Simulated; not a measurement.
Pressure series in PbTiO3

The parent structure is PbTiO3 (space group P4mm, No. 99; a = 3.839 Å, c = 4.781 Å).

Cell and atoms are relaxed at each pressure.

Computed with DFT with PBE, PAW potentials and a 420 eV plane-wave cutoff, no spin-orbit coupling.

Candidates:
(a) pressure 7 GPa
(b) pressure 30 GPa
(c) pressure 50 GPa
(d) pressure 3 GPa

Base values:

- Band gap = 1.97 eV

Order them by band gap, lowest first.

(c) pressure 50 GPa (1.27 eV), (b) pressure 30 GPa (1.44 eV), (a) pressure 7 GPa (1.70 eV), (d) pressure 3 GPa (1.83 eV)

From pressure 30 GPa on, the axis ratios lie over 15 % from the base's, so the cell there is far from its starting form. Spin-orbit coupling, missing from the scalar runs, can matter with Pb. Load acts through the strain it causes; cell and atoms are relaxed under it. No phonon test of stability was made. Competing high-pressure phases were not computed. The final runs are not spin-polarised. Along this pressure series the structure jumps between pressure 30 GPa and pressure 50 GPa; cells beyond that are another form of it.
